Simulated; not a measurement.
A (0001) superlattice of 5 layers of CdS and 9 of CdSe (both in the wurtzite type), in-plane lattice that of CdS; the cell holds Cd14S5Se9. The layers are 17.1 Å (CdS) and 33.4 Å (CdSe) thick, and the averaged potential energy of an electron has a slope of +1.8 MV/cm × e in CdS.

Level of theory: PBE (plane waves to 420 eV, PAW). Spin–orbit coupling is left out. Its k-point mesh 9×9×1, Fermi–Dirac width 0.01 eV.

### Question
What slope does periodicity ask of CdSe, and what drop builds up across CdS?

### Answer
The potential must return over a period, so the slope in CdSe is −(+1.8) × 17.1 / 33.4 = -0.9 MV/cm × e if the steps at the two interfaces cancel; the supercell shows -0.8. The drop across CdS is 0.30 eV.
